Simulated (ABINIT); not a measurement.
**Several settings converged on CdI2 (P3m1, 3 atoms in the cell)**

```
CELL_PARAMETERS angstrom
      2.13060    -3.69031     0.00000
      2.13060     3.69031     0.00000
      0.00000     0.00000     6.89430
ATOMIC_POSITIONS crystal
  Cd 0.00000 0.00000 0.00725
  I  0.33333 0.66667 0.24900
  I  0.66667 0.33333 0.75100
```

Base method: PBE, PAW (JTH v2.0 PBE PAW) (plane waves; ABINIT).

Base settings: pseudos = [Cd.GGA_PBE-JTH.xml, I.GGA_PBE-JTH.xml]; ecut = 544 eV; pawecutdg = 1088 eV; pawxcdev = 0; occopt = 3; tsmear = 0.01 eV; ngkpt = 3 3 2; nshiftk = 1; shiftk = 0 0 0; potentials = JTH v2.0 PBE PAW.

The count of work is k-points × plane waves × bands × iterations; it is no time. Core times come from one kind of shared machine, to one figure; runs under 30 s give none.

**Shifted k-point meshes**

In this ladder: shiftk = 0.5 0.5 0.5.

Only quantities that move along the ladder and can be compared are tabulated.

```csv
ngkpt,free energy less the last step's (meV/atom),pressure (GPa),largest difference of a force vector from the last step's (eV/Å),count of work / last,core time / last (rough)
2 2 1,-60.52,1.04,0.050,0.011,–
4 4 2,-2.35,1.37,0.000,0.053,0.08
5 5 3,-0.91,1.38,0.003,0.11,0.2
6 6 4,-0.14,1.40,0.000,0.21,0.3
7 7 4,-0.04,1.40,0.000,0.28,0.4
9 9 5,0.00,1.40,0.000,0.58,0.5
11 11 6,0.00,1.40,0.000,1.0,1
```

Coarsest ngkpt that holds the pressure within 0.2 GPa of the last step, with all finer ones: 4 4 2, at 0.053 of the last step's count of work and about 0.08 of the last step's time; the step before is off by 0.36 GPa.

Coarsest ngkpt that holds the forces within 0.02 eV/Å of the last step, with all finer ones: 4 4 2, at 0.053 of the last step's count of work and about 0.08 of the last step's time; the step before is off by 0.050 eV/Å.

Coarsest ngkpt that holds the free energy within 2 meV/atom of the last step, with all finer ones: 5 5 3, at 0.11 of the last step's count of work and about 0.2 of the last step's time; the step before is off by 2.3 meV/atom.

**The SCF threshold**

The mesh stays at the base's, so the ladder's end is converged at best in this setting alone.

Only quantities that move along the ladder and can be compared are tabulated; the gap is left out on so coarse a mesh.

```csv
toldfe,free energy less the last step's (meV/atom),pressure (GPa),largest difference of a force vector from the last step's (eV/Å),count of work / last
0.0037 Ha,12.15,6.50,0.155,0.18
0.00037 Ha,-0.04,2.10,0.012,0.32
3.7e-05 Ha,-0.02,2.23,0.012,0.36
3.7e-06 Ha,0.00,2.12,0.006,0.41
3.7e-07 Ha,0.00,1.96,0.001,0.55
3.7e-09 Ha,0.00,1.95,0.000,0.68
1e-09 Ha,0.00,1.95,0.000,0.77
3.7e-12 Ha,0.00,1.95,0.000,1.0
```

Coarsest toldfe that holds the pressure within 0.05 GPa of the last step, with all finer ones: 3.7e-07 Ha; the step before is off by 0.17 GPa.

Coarsest toldfe that holds the free energy within 1 meV/atom of the last step, with all finer ones: 0.00037 Ha, at 0.32 of the last step's count of work; the step before is off by 12 meV/atom.

Coarsest toldfe that holds the forces within 0.005 eV/Å of the last step, with all finer ones: 3.7e-07 Ha; the step before is off by 0.006 eV/Å.

On the base run: the starting cell has typed, rounded lattice constants, without a prior relaxation at this level. Its lattice was rescaled by up to half a per cent. One atom was moved a little off its site on purpose.

Left out of this page: 1 run of the series failed or unconverged.
